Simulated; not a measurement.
System: MgO₂H₂ (P-3m1, No. 164). Method: r²SCAN-D4 (PAW).

Numerical settings: plane-wave cutoff 500 eV, 18×18×10 k mesh (along the axes of the cell as run), gaussian smearing 0.02 eV, scalar-relativistic PAW data made under PBE.

Computed at the level's own relaxed cell.

What does this level give for the equilibrium volume per atom, lattice parameter a, c axis length and band gap?


* **equilibrium volume per atom**: 7.89 Å³/atom
* **lattice parameter a**: 3.135 Å
* **c axis length**: 4.634 Å
* **band gap**: 5.29 eV (on the SCF k mesh)

Note: a distance lies near a switch of the dispersion term, which can move the cell.

Computed values are for the static lattice.

Cost on a shared machine: roughly 2.2 core-minutes.

The program is a quantum-chemistry and plane-wave code.
